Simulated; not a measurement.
Starting structure for a constructed model of the (111) surface of fcc Au, a pseudomorphic layer of Zr in the other hollow (bottom of the slab: a bare face, its two planes held).

```yaml
crystal:
  lattice:
    - [2.93959, 0.00000, 0.00000]
    - [-1.46980, 2.54576, 0.00000]
    - [0.00000, 0.00000, 31.00000]
  atoms:
    - { symbol: Au, position: [0.33333, 0.66667, 0.26211] }
    - { symbol: Au, position: [0.66667, 0.33333, 0.33954] }
    - { symbol: Au, position: [0.00000, 0.00000, 0.41696] }
    - { symbol: Au, position: [0.33333, 0.66667, 0.49439] }
    - { symbol: Au, position: [0.66667, 0.33333, 0.57181] }
    - { symbol: Au, position: [0.00000, 0.00000, 0.64924] }
    - { symbol: Zr, position: [0.66667, 0.33333, 0.73789] }
```

Method: PBE (plane waves to 420 eV, PAW).

Slab: 7 atoms, 14.7 Å thick at the start; k 15x15x1, smearing 0.1 eV, dipole-corrected; 2 atoms held, the rest relaxed; symmetry of the start imposed; no spin, no spin-orbit, no U. Held atoms (counted from 1): 1, 2.

Which atoms move most when this structure relaxes, how far, and what energy is gained?

the energy falls by 0.16 eV. In PBE it lies 0.02 eV a 1x1 cell over the lowest computed structure of the same composition (a pseudomorphic layer of Zr in the host's stacking). Moves over a fifth of the largest (Å, atoms counted from 1):

| atom | Δx | Δy | Δz |
|---|---|---|---|
| Zr7 | 0.00 | 0.00 | -0.22 |
| Au6 | 0.00 | 0.00 | 0.10 |

Path of the relaxation:

```
step  E − E_final (eV)  largest force component (eV/Å)
----  ----------------  ------------------------------
1                0.164                           0.971
2                0.009                           0.337
3                0.001                           0.103
4                0.000                           0.008
5                0.000                           0.008
```
